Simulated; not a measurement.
Data:

```xyz
2
Lattice="0.0000 2.5804 2.5117 2.5804 0.0000 2.5117 2.5804 2.5804 0.0000" Properties=species:S:1:pos:R:3 pbc="T T T"
Be     0.0000     0.0000     0.0000
Se     1.2902     1.2902     1.2559
```

Method: PBEsol with spin-orbit coupling, rigid bands (plane waves, PAW). Condition of this run: uniaxial stress zz = 2 GPa (compression positive) (the target of the relaxation). How the cell was made: cell and atoms relaxed with PBEsol, then loaded as said.

Question: Predict the electron conductivity mass (n e² τ/σ) at 300 K, by direction if it differs.

Answer: 0.28 (x), 0.28 (y), 0.82 (z) mₑ.

Question: What conductivity effective mass do dilute holes have at 300 K?

Answer: 0.56 (x), 0.56 (y), 0.46 (z) mₑ.

Question: And the band gap?

Answer: 2.12 eV at this level; semilocal functionals usually fall short of the measured gap.

Rigid bands, one relaxation time for all states, no polarons.
